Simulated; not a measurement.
Defect migration in Nb2O5 (C2/c): O vacancy, charge state +2. Computed with PBE, PAW (plane waves to 420 eV).

Settings: 112 host sites, the relaxed PBE lattice, the Γ point alone, smearing 0.01 eV, spin-restricted, no image-charge correction. Energies are static. The charge state is imposed; whether it is stable for some Fermi level was not computed. Forms of the defect that were not tried may lie lower. The start lies 0.56 eV above the lowest site run (PBE).

Barriers: single points on a 2×2×2 k-point mesh shifted by half a step at the bands' geometries.

Relaxed starting cell (atoms counted from 1):

```xyz
111
Lattice="12.8800 0.0000 0.0787 0.0000 9.8913 0.0000 -2.7426 0.0000 10.9468" Properties=species:S:1:pos:R:3 pbc="T T T"
Nb     4.5045     3.5474     1.3746
Nb     2.9090     3.6793     6.8316
Nb     4.3130     8.6571     1.3573
Nb     2.9677     8.5621     6.8364
Nb     0.7921     3.7721     4.1313
Nb    -0.6084     3.6796     9.4650
Nb     0.7434     8.8677     4.3003
Nb    -0.5870     8.6587     9.6065
Nb     1.4981     1.2469     1.4083
Nb     0.0683     1.2019     6.8588
Nb     1.2775     6.5664     1.6469
Nb     0.0833     6.1622     6.8294
Nb     3.6286     1.2841     4.1298
Nb     2.2238     1.2567     9.5356
Nb     3.6142     6.2163     4.0588
Nb     2.1861     6.1968     9.5847
O      1.0783     4.6195     6.1599
O      2.4469     9.6067     0.7062
O      1.0806     9.5314     6.1735
O      2.5998     2.8074     4.7861
O      1.2162     2.8099    10.2668
O      2.5930     7.7391     4.7632
O      1.2417     7.7554    10.2552
O      3.3413     2.1473     2.0617
O      1.8736     2.1476     7.5248
O      3.2474     7.1217     2.0554
O      1.9139     7.0601     7.5463
O      1.7589     0.3910     3.4632
O      0.3725     0.3336     8.9113
O      1.7413     5.3273     3.3062
O      0.3566     5.2380     8.9051
O     -1.0111     4.3828     4.1254
O     -2.3840     4.3910     9.5648
O     -1.0345     9.3989     4.1543
O     -2.3951     9.3090     9.5974
O     -0.2996     0.6092     1.3214
O     -1.7223     0.5261     6.8377
O     -0.3341     5.5203     1.4069
O     -1.7139     5.5060     6.8230
O      0.0934     2.1941     5.3633
O     -1.2068     2.4607    10.9766
O      0.0816     7.1771     5.3317
O     -1.2243     7.1014    10.8685
O      4.9679     0.2570     0.1033
O      3.5978     0.2181     5.5913
O      4.7024     5.1293     0.1379
O      3.5721     5.1714     5.5357
O      4.2668     4.6865     2.7675
O      2.8867     4.6909     8.3274
O      4.2837     9.6612     2.8527
O      2.9034     9.6283     8.2980
O      0.7824     2.7324     2.6719
O     -0.7177     2.7248     7.9810
O      0.6006     7.9710     2.5675
O     -0.5924     7.6562     8.1079
Nb    10.7451     1.2007     1.4231
Nb     9.3454     1.1932     6.9083
Nb    10.7429     6.1739     1.4097
Nb     9.3427     6.1337     6.9070
Nb     7.2389     1.2698     4.1901
Nb     5.8512     1.2666     9.6491
Nb     7.2274     6.1908     4.1890
Nb     5.8568     6.2068     9.6613
Nb     8.0510     3.6933     1.4663
Nb     6.5327     3.6618     6.9270
Nb     7.9236     8.6286     1.4471
Nb     6.5645     8.6160     6.9235
Nb    10.0509     3.7239     4.1938
Nb     8.6711     3.7499     9.6296
Nb     9.9950     8.6686     4.1640
Nb     8.6696     8.6925     9.6315
O      8.9429     2.1297     0.7567
O      7.5335     2.1295     6.2561
O      8.8988     7.0812     0.7806
O      7.5435     7.0763     6.2439
O      9.0376     0.3228     4.8503
O      7.6820     0.3286    10.3029
O      9.0535     5.2650     4.8381
O      7.6607     5.2838    10.3159
O      9.7522     4.6035     2.1091
O      8.3551     4.5985     7.5793
O      9.7423     9.5588     2.0938
O      8.3567     9.5348     7.5860
O      8.2562     2.7948     3.5373
O      6.8446     2.8050     8.9768
O      8.2231     7.7501     3.5192
O      6.8316     7.7406     8.9962
O      5.4222     1.9314     4.1711
O      4.0234     1.9008     9.6054
O      5.4113     6.8457     4.1312
O      3.9833     6.7757     9.6957
O      6.2199     2.9208     1.4995
O      4.7091     3.0322     6.8842
O      6.0911     7.9878     1.4173
O      4.7430     7.9272     6.9165
O      6.5329     4.6926     5.4430
O      5.1632     4.6670    10.9164
O      6.5294     9.6335     5.4420
O      5.1596     9.6441    10.9085
O     11.4237     2.7359     0.1661
O     10.0629     2.7096     5.6777
O     11.4278     7.6670     0.1828
O     10.0441     7.6686     5.6481
O     10.7511     2.2191     2.9094
O      9.3606     2.2041     8.3981
O     10.7356     7.1807     2.9088
O      9.3530     7.1554     8.3889
O      7.2258     0.2452     2.7100
O      5.8451     0.2404     8.1703
O      7.2232     5.1828     2.6996
O      5.8358     5.1913     8.1787
```
Cell charge +2.

End state 1 differs by these moves (Å; atoms that move under 0.08 Å are left out):

```csv
atom,element,Δx,Δy,Δz
1,Nb,-0.33,0.01,0.07
4,Nb,0.05,0.22,-0.07
6,Nb,0.03,0.06,0.20
7,Nb,0.04,-0.17,-0.13
9,Nb,-0.11,-0.11,0.03
11,Nb,0.19,-0.38,-0.20
12,Nb,-0.11,-0.06,0.02
14,Nb,0.00,0.03,0.08
16,Nb,0.00,0.22,-0.40
21,O,0.10,0.08,0.06
23,O,0.05,-0.08,0.06
24,O,-0.04,-0.08,0.09
26,O,0.06,-0.03,0.04
27,O,0.07,0.05,-0.06
30,O,0.05,-0.07,0.15
31,O,0.10,0.05,0.04
34,O,0.01,-0.07,-0.05
36,O,-0.08,-0.08,0.01
39,O,-0.06,-0.06,-0.02
41,O,0.00,-0.20,-0.02
43,O,-0.04,0.07,0.02
45,O,0.10,0.10,0.07
46,O,-2.05,-0.43,0.56
47,O,0.01,0.02,0.09
48,O,0.03,0.01,0.08
49,O,0.03,-0.04,0.10
53,O,0.15,-0.01,0.21
54,O,0.20,-0.31,0.10
64,Nb,-0.16,-0.01,-0.02
92,O,-0.18,0.24,-0.18
```

Give the forward and backward barriers to end state 1 at the level PBE, PAW.

forward 0.32 eV, backward 0.88 eV; at the saddle point atom 46 has neighbours Nb at 1.94, Nb at 2.32, Nb at 2.37; O at 2.45, O at 2.46 Å. The saddle point's order was not checked.

End state 2 differs by these moves (Å; atoms that move under 0.08 Å are left out):

```csv
atom,element,Δx,Δy,Δz
1,Nb,-0.20,0.12,-0.01
5,Nb,-0.12,-0.20,0.10
6,Nb,0.01,0.06,0.12
7,Nb,0.04,-0.19,-0.19
8,Nb,0.11,0.14,-0.06
11,Nb,0.23,-0.63,0.16
14,Nb,0.08,0.08,0.02
15,Nb,0.10,0.04,0.09
18,O,-0.07,-0.14,-0.03
23,O,-0.20,-0.09,0.05
29,O,0.02,0.07,-0.06
30,O,-0.03,-0.08,0.21
34,O,0.02,-0.07,-0.06
35,O,0.05,-0.11,0.09
38,O,0.07,0.08,-0.11
40,O,-0.10,-0.04,-0.02
41,O,-0.06,-0.25,-0.12
43,O,0.88,-2.42,0.77
44,O,-0.06,-0.05,-0.06
46,O,0.25,0.05,-0.03
47,O,0.05,0.02,0.07
48,O,-0.03,0.05,0.08
53,O,0.12,-0.01,0.11
54,O,0.18,-0.26,0.00
64,Nb,-0.12,-0.02,-0.02
89,O,0.05,0.04,0.07
90,O,0.06,0.07,0.06
91,O,0.02,0.09,-0.07
92,O,-0.13,0.11,-0.06
```

Estimate the forward and backward barriers to end state 2 that PBE, PAW returns for this input.

forward 0.42 eV, backward 0.98 eV; at the saddle point atom 43 has neighbours Nb at 1.77 Å. The saddle point's order was not checked.

End state 3 differs by these moves (Å; atoms that move under 0.08 Å are left out):

```csv
atom,element,Δx,Δy,Δz
1,Nb,-0.23,0.12,-0.04
6,Nb,0.14,0.17,0.09
7,Nb,-0.06,-0.35,-0.07
9,Nb,0.02,-0.26,0.40
11,Nb,0.20,-0.44,-0.26
12,Nb,-0.03,-0.08,0.06
13,Nb,0.09,0.02,0.02
16,Nb,0.12,0.08,-0.02
21,O,-0.17,-0.10,0.04
24,O,-0.10,-0.03,-0.01
28,O,-0.04,-0.09,0.06
30,O,0.03,-0.05,0.14
31,O,0.04,0.10,-0.05
33,O,0.04,-0.14,0.12
34,O,-0.01,-0.07,-0.06
41,O,0.85,2.06,0.65
42,O,-0.08,-0.08,0.01
46,O,0.21,0.02,-0.09
52,O,0.00,0.03,-0.10
53,O,0.12,-0.01,0.17
54,O,0.17,-0.31,0.09
64,Nb,-0.15,-0.02,-0.01
91,O,0.09,0.11,-0.02
92,O,-0.14,0.10,-0.11
```

What forward and backward barriers to end state 3 does PBE, PAW give?

forward 0.46 eV, backward 1.02 eV; at the saddle point atom 41 has neighbours Nb at 1.93, Nb at 2.28, Nb at 2.47; O at 2.46, O at 2.50 Å. The saddle point's order was not checked.

End state 4 differs by these moves (Å; atoms that move under 0.08 Å are left out):

```csv
atom,element,Δx,Δy,Δz
1,Nb,-0.20,0.18,0.17
4,Nb,-0.01,-0.13,-0.13
6,Nb,-0.20,0.18,0.17
7,Nb,-0.01,-0.13,-0.13
10,Nb,0.02,-0.01,0.09
11,Nb,0.20,-0.41,-0.18
14,Nb,0.20,-0.41,-0.18
15,Nb,0.02,-0.01,0.09
19,O,0.03,0.03,0.07
21,O,-1.48,1.79,1.42
22,O,0.03,0.03,0.07
25,O,0.08,-0.06,0.17
26,O,0.08,-0.04,0.04
29,O,0.08,-0.04,0.04
30,O,0.08,-0.06,0.17
33,O,-0.14,0.10,-0.06
40,O,0.03,0.05,0.11
41,O,0.20,-0.18,-0.11
42,O,0.02,0.02,0.08
45,O,0.02,0.02,0.08
46,O,0.20,-0.18,-0.11
47,O,0.03,0.05,0.11
48,O,0.15,0.00,0.26
51,O,0.20,-0.30,0.14
53,O,0.15,0.00,0.26
54,O,0.20,-0.30,0.14
64,Nb,-0.14,-0.03,-0.01
69,Nb,-0.14,-0.03,-0.01
92,O,-0.14,0.10,-0.06
```

What forward and backward barriers to end state 4 does PBE, PAW give?

forward 0.55 eV, backward 0.55 eV; at the saddle point atom 21 has neighbours 2 Nb at 1.90; 2 O at 2.41 Å. The saddle point's order was not checked, and it lies on a symmetry element of the cell, where a band can be held.

End state 5 differs by these moves (Å; atoms that move under 0.08 Å are left out):

| atom | element | Δx | Δy | Δz |
|---|---|---|---|---|
| 1 | Nb | -0.26 | -0.08 | -0.39 |
| 5 | Nb | -0.01 | -0.07 | 0.05 |
| 6 | Nb | -0.10 | 0.10 | 0.12 |
| 7 | Nb | -0.04 | -0.12 | -0.12 |
| 11 | Nb | 0.20 | -0.42 | -0.19 |
| 14 | Nb | 0.11 | -0.15 | -0.03 |
| 15 | Nb | -0.13 | 0.11 | 0.13 |
| 21 | O | 0.08 | -0.03 | -0.05 |
| 22 | O | 0.02 | 0.08 | 0.13 |
| 26 | O | 0.12 | -0.13 | 0.06 |
| 30 | O | 0.23 | -0.14 | 0.13 |
| 33 | O | -0.07 | 0.05 | -0.02 |
| 34 | O | -0.03 | -0.04 | -0.09 |
| 41 | O | -0.02 | -0.20 | -0.08 |
| 42 | O | 0.01 | 0.02 | 0.09 |
| 43 | O | -0.03 | 0.07 | 0.06 |
| 46 | O | 0.27 | 0.11 | 0.08 |
| 48 | O | -1.75 | -0.09 | -2.03 |
| 51 | O | 0.11 | -0.06 | 0.10 |
| 53 | O | 0.10 | 0.00 | 0.16 |
| 54 | O | 0.25 | -0.35 | 0.18 |
| 64 | Nb | -0.13 | 0.00 | -0.01 |
| 90 | O | -0.05 | -0.12 | -0.08 |
| 91 | O | 0.04 | 0.08 | -0.05 |
| 92 | O | -0.21 | 0.20 | -0.01 |

What forward and backward barriers to end state 5 does PBE, PAW give?

forward 0.74 eV, backward 1.30 eV; at the saddle point atom 48 has neighbours Nb at 1.82 Å. The saddle point's order was not checked.
